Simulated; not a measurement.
# Au on the 1x1 (100) surface of monoclinic HfO2 (cut with top plane 2 O), one in a 1x1 cell, started at the site 'hollow O-O-O over O at depth 6.8 Å'

Host crystal: monoclinic HfO2, with a band gap (PBE, scalar-relativistic without spin-orbit coupling).

All values below come from PBE (plane waves to 420 eV, PAW).

Set-up: 25 atoms, 9.3 Å thick at the start under the adsorbate (thin: gaps and levels are the slab's own); mesh 4x4x1; 0.01 eV smearing; dipole correction on; 12 atoms held, the rest relaxed; no symmetry held; spin-polarised, ending with about 1.0 μB a cell; orders that need a larger cell were not tried, no spin-orbit, no U, no dispersion correction. At the end its closest contacts are one O and one Hf. In PBE it is, or lies within 0.03 eV of, the lowest of the starts that converged.

```
Quantity                                                                                                                                                          Result
--------------------------------------------------------------------------------------  --------------------------------------------------------------------------------
adsorption energy against an atom of fcc Au                                                                                                                      1.86 eV
gap of the slab on its k-mesh                                                                                                                                    0.49 eV
highest filled level below the top vacuum level                                                                                                                  5.54 eV
change of the step from the bottom to the top vacuum level, against the clean slab                                                                              -0.45 eV
energy released by relaxation                                                                                                                                    0.69 eV
height of the binding atom over the mean of the host atoms within 0.3 Å of the top one                                                                           1.031 Å
magnetic moment of the cell                                                                                                                                      1.00 μB
nearest host atoms of the binding atom                                                                                            O at 2.20 Å, Hf at 2.84 Å, O at 3.13 Å
largest move of a host atom                                                                                                                                       0.15 Å
caution                                                                                 the clean host was not checked against rearrangement in a larger or rattled cell
note                                                                                                     in the relaxation the adsorbate left its starting site by 0.7 Å
cost                                                                                                                                             roughly 24 core-minutes
```

A negative adsorption energy means that the adsorbate is more stable on the surface than in its reference.
